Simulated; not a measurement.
## Planar faults of Zr

In-plane lattice held at the perfect crystal's; energies per fault against the perfect crystal. Materials are held in the type named, stable or not.

Level of theory: PBE (plane waves to 420 eV, PAW). No spin–orbit coupling.

```tsv
fault	layers in the cell	energy (mJ/m²)	excess height (Å)
extrinsic fault in 3C	10	35	+0.02
E fault in 2H	11	280	+0.03
I1 fault in 2H	12	155	+0.03
I2 fault in 2H	14	220	+0.02
intrinsic fault in 3C	8	-65	0.00
twin boundary in 3C	12	10	+0.01
```
